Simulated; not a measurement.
Start of a relaxation of Ir-slab on ZrN(111), Zr-ended-slab (a run towards one local minimum of the spacing) (layers strained to one cell):

```
CELL_PARAMETERS angstrom
      5.55964     0.00000     0.00000
     -2.77982     4.81479     0.00000
      0.00000     0.00000    35.27000
ATOMIC_POSITIONS crystal
  Zr 0.33333 0.33333 0.25517
  Zr 0.66667 0.00000 0.25517
  Zr 0.00000 0.66667 0.25517
  N  0.33333 0.00000 0.29266
  N  0.66667 0.66667 0.29266
  N  0.00000 0.33333 0.29266
  Zr 0.00000 0.00000 0.33015
  Zr 0.33333 0.66667 0.33015
  Zr 0.66667 0.33333 0.33015
  N  0.33333 0.33333 0.36763
  N  0.66667 0.00000 0.36763
  N  0.00000 0.66667 0.36763
  Zr 0.33333 0.00000 0.40512
  Zr 0.66667 0.66667 0.40512
  Zr 0.00000 0.33333 0.40512
  N  0.00000 0.00000 0.44261
  N  0.33333 0.66667 0.44261
  N  0.66667 0.33333 0.44261
  Zr 0.33333 0.33333 0.48009
  Zr 0.66667 0.00000 0.48009
  Zr 0.00000 0.66667 0.48009
  Ir 0.33333 0.16667 0.55624
  Ir 0.33333 0.66667 0.55624
  Ir 0.83333 0.16667 0.55624
  Ir 0.83333 0.66667 0.55624
  Ir 0.50000 0.50000 0.61910
  Ir 0.50000 0.00000 0.61910
  Ir 0.00000 0.50000 0.61910
  Ir 0.00000 0.00000 0.61910
  Ir 0.66667 0.33333 0.68196
  Ir 0.66667 0.83333 0.68196
  Ir 0.16667 0.33333 0.68196
  Ir 0.16667 0.83333 0.68196
  Ir 0.33333 0.16667 0.74482
  Ir 0.33333 0.66667 0.74482
  Ir 0.83333 0.16667 0.74482
  Ir 0.83333 0.66667 0.74482
```

Computed with PBE+D3(BJ) (plane waves to 420 eV, PAW). Spin–orbit coupling is left out. Its k-point mesh 7×7×1, Fermi–Dirac width 0.05 eV. A dipole correction is on.

Held fixed: the whole cell; x and y of atoms 30, 31, 32, 33, 34, 35, 36, 37 are held; free forces relaxed under 0.02 eV/Å.

Q: What does it relax into, and how much energy is released?

A: The energy falls by 1.743 eV, and the end has space group P3, which the start had and the run cannot lower; the largest move of an atom within the cell is 0.321 Å (Ir36).

```
CELL_PARAMETERS angstrom
      5.55964     0.00000     0.00000
     -2.77982     4.81479     0.00000
      0.00000     0.00000    35.27000
ATOMIC_POSITIONS crystal
  Zr 0.33338 0.33312 0.26198
  Zr 0.66688 0.00026 0.26198
  Zr 0.99974 0.66662 0.26198
  N  0.33330 0.99991 0.29800
  N  0.66661 0.66670 0.29800
  N  0.00009 0.33339 0.29800
  Zr 0.00000 0.00000 0.33448
  Zr 0.33333 0.66667 0.33448
  Zr 0.66667 0.33333 0.33447
  N  0.33331 0.33392 0.37284
  N  0.66608 0.99939 0.37284
  N  0.00061 0.66669 0.37284
  Zr 0.33371 0.00096 0.41135
  Zr 0.66725 0.66629 0.41135
  Zr 0.99904 0.33275 0.41135
  N  0.00000 0.00000 0.44849
  N  0.33333 0.66667 0.44616
  N  0.66667 0.33333 0.44836
  Zr 0.33430 0.34233 0.48459
  Zr 0.65767 0.99196 0.48459
  Zr 0.00804 0.66570 0.48459
  Ir 0.32989 0.14329 0.55039
  Ir 0.33333 0.66667 0.54922
  Ir 0.85671 0.18660 0.55039
  Ir 0.81340 0.67011 0.55039
  Ir 0.49058 0.49098 0.61338
  Ir 0.50902 0.99960 0.61338
  Ir 0.00040 0.50942 0.61338
  Ir 0.00000 0.00000 0.61332
  Ir 0.66667 0.33333 0.67467
  Ir 0.66667 0.83333 0.67481
  Ir 0.16667 0.33333 0.67481
  Ir 0.16667 0.83333 0.67481
  Ir 0.33333 0.16667 0.73573
  Ir 0.33333 0.66667 0.73588
  Ir 0.83333 0.16667 0.73573
  Ir 0.83333 0.66667 0.73573
```
